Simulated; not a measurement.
A structure of CaF2-ML on GaS (with S of the lower layer towards F of the upper; CaF2-ML a predicted or substrate-bound sheet, here free; layers strained to one cell) off equilibrium:

```yaml
crystal:
  lattice:
    - [3.59134, 0.00000, 0.00000]
    - [-1.79567, 3.11019, 0.00000]
    - [0.00000, 0.00000, 27.64000]
  atoms:
    - { symbol: S, position: [0.66667, 0.33333, 0.32562] }
    - { symbol: Ga, position: [0.33333, 0.66667, 0.36505] }
    - { symbol: Ga, position: [0.33333, 0.66667, 0.45405] }
    - { symbol: S, position: [0.66667, 0.33333, 0.49349] }
    - { symbol: F, position: [0.33333, 0.66667, 0.60564] }
    - { symbol: Ca, position: [0.00000, 0.00000, 0.64001] }
    - { symbol: F, position: [0.66667, 0.33333, 0.67438] }
```

The numbers are results of PBE+D3(BJ) (plane waves to 420 eV, PAW), not measurements. Spin–orbit coupling is left out. Its k-point mesh 9×9×1, Fermi–Dirac width 0.01 eV. A dipole correction is on.

Task: What forces act on the atoms (eV/Å, in the order given)?

Result: 
```json
[
 {"atom": "S1", "Fx": "0.000", "Fy": "0.000", "Fz": "-0.018"},
 {"atom": "Ga2", "Fx": "0.000", "Fy": "0.000", "Fz": "0.090"},
 {"atom": "Ga3", "Fx": "0.000", "Fy": "0.000", "Fz": "-0.043"},
 {"atom": "S4", "Fx": "0.000", "Fy": "0.000", "Fz": "0.048"},
 {"atom": "F5", "Fx": "0.000", "Fy": "0.000", "Fz": "-0.082"},
 {"atom": "Ca6", "Fx": "0.000", "Fy": "0.000", "Fz": "-0.072"},
 {"atom": "F7", "Fx": "0.000", "Fy": "0.000", "Fz": "0.076"}
]
```
